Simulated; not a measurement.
## SnTe: response to strain

Take SnTe in the rock salt structure (space group Fm-3m, No. 225; a = 6.409 Å) as the base. Axes: x, y, z lie along the cube axes.

Strains are applied to the cell and any free atomic positions relax; under biaxial strain the out-of-plane vector relaxes too.

Level of theory: Kohn–Sham DFT with the PBE functional, run with PAW and 420 eV plane waves, without spin-orbit coupling.

Notes on the quantities. energy relative to the base: free energy F; pressure: mean of the normal stresses, compression positive.

```tsv
variant	energy relative to the base	space group	pressure	band gap
base	0 meV/atom	Fm-3m (No. 225)	0.01 GPa	0.05 eV
biaxial strain +3.11 %, plane normal [001], relaxed out of plane	+21 meV/atom	I4/mmm (No. 139)	?	0.16 eV
biaxial strain −4.05 %, plane normal [110], relaxed out of plane	?	Immm (No. 71)	2.7 GPa	zero
biaxial strain +0.19 %, plane normal [110], relaxed out of plane	+0.1 meV/atom	Immm (No. 71)	-0.1 GPa	zero
tensor shear ε_xz = +0.39 %	+0.1 meV/atom	Immm (No. 71)	0.0 GPa	zero
```

### Question
What belongs in the blanks?

### Answer

- biaxial strain +3.11 %, plane normal [001], relaxed out of plane, pressure: -1.98 GPa
- biaxial strain −4.05 %, plane normal [110], relaxed out of plane, energy relative to the base: +32 meV/atom

A biaxial case was relaxed in a doubled cell and then solved in the primitive one. With Te present, leaving out spin-orbit coupling can change the band edges. Stability against distortions was not tested. All final runs are without spin polarisation. Gaps under 0.05 eV, about the width of the smearing, are given as zero. The gaps are only rough: the Γ-centred 13×13×13 k-mesh misses the L points, near which SnTe has its band edges. The step from 0.05 eV to zero under the smallest strains is thus no sign that they close the gap. A zero or small gap of SnTe can be the functional's error rather than a property of the material.
